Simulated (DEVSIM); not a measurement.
System: abrupt CdTe p-n junction, at 300 K.

Layer 1 from the left is CdTe, thickness (μm) 7.70, Na (cm⁻³) 4.6e15, τn (s) 8.3e-10, τp (s) 8.3e-10. Layer 2 from the left is CdTe, thickness (μm) 0.350, Nd (cm⁻³) 3.6e15, τn (s) 8.3e-10, τp (s) 8.3e-10.

Left contact: ohmic. Right contact: ohmic. Voltage is applied to the left contact. Recombination: SRH at mid-gap, Auger. Mobility is μmin + (μ − μmin)/(1 + (N/Nref)^α).

This is a model device: material constants are rounded textbook-type values typed into the input, and sizes, dopings and lifetimes were drawn at random. Values at 300 K.

CdTe: gap (eV) 1.5, affinity (eV) 4.28, permittivity 10.2, Nc (cm⁻³) 8e17, Nv (cm⁻³) 1.8e19, μn (cm²/Vs) 1000, μp (cm²/Vs) 80, μn,min 100, μp,min 10, Nref,n 1e17, Nref,p 1e17, αn 0.6, αp 0.6, Cn (cm⁶/s) 1e-30, Cp (cm⁶/s) 1e-30.

DEVSIM, 1D drift-diffusion, Boltzmann statistics, complete ionisation; no tunnelling, impact ionisation, image-force lowering or self-heating.

### Question
What does the simulation give for the potential step across the device at zero bias, the dark forward voltage at 100 A/cm²?

### Answer
potential step across the device at zero bias 1.146 V; dark forward voltage at 100 A/cm² 1.856 V.
